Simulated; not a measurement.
Base system: ZrN in the rock salt structure (space group Fm-3m, No. 225; a = 4.552 Å). Axes: x, y, z lie along the cube axes.

Level of theory: plane-wave PAW DFT at the PBEsol level (unnamed code 420 eV), spin-orbit coupling left out.

Before the change:

The pressure is 0.0 GPa. The shortest interatomic distance is 4.301 bohr.

Perturbation: the symmetric strain tensor [-0.0088 -0.0100 0.0037; -0.0100 0.0176 0.0076; 0.0037 0.0076 -0.0038]; the atoms relax in the strained cell.

How does this affect the pressure, energy relative to the base and shortest interatomic distance?

The pressure (mean of the normal stresses, compression positive) goes from zero to -0.9 GPa; the energy rises by 9.6 meV/atom; the shortest interatomic distance falls by 0.0376 bohr (4.301 bohr → 4.264 bohr).

Without a gap, meshes like the base's 18×18×18 leave anisotropic stresses uncertain by several tenths of a GPa, and small strain energies with them. Whether these cells are dynamically stable was not tested. All final runs are without spin polarisation. An odd electron count without spin: ZrN.
